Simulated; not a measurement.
# A computed series for ZrSe2: pressure series

Take ZrSe2 in the CdI2 type structure (space group P-3m1, No. 164; a = 3.6619 Å, c = 5.8417 Å; layered, stacked along the Cartesian z axis) as the base.

Cell and atoms are relaxed at each pressure.

Computed with PBEsol-D3(BJ), no spin-orbit coupling.

```
case                 density  shortest interatomic distance  c/a ratio
----------------  ----------  -----------------------------  ---------
base              6.10 g/cm³                        2.655 Å      1.595
pressure −2 GPa   5.77 g/cm³                        2.671 Å      1.620
pressure −1 GPa   5.95 g/cm³                        2.663 Å      1.604
pressure 1.8 GPa  6.32 g/cm³                        2.644 Å      1.589
pressure 4.2 GPa  6.56 g/cm³                        2.630 Å      1.590
pressure 9 GPa    6.97 g/cm³                        2.606 Å      1.601
pressure 18 GPa   7.59 g/cm³                        2.573 Å      1.636
pressure 30 GPa   8.26 g/cm³                        2.540 Å      1.684
pressure 45 GPa   8.95 g/cm³                        2.511 Å      1.742
pressure 60 GPa   9.51 g/cm³                        2.485 Å      1.781
```

Load acts through the strain it causes; cell and atoms are relaxed under it. Whether these cells are dynamically stable was not tested. Competing high-pressure phases were not computed. All final runs are without spin polarisation.
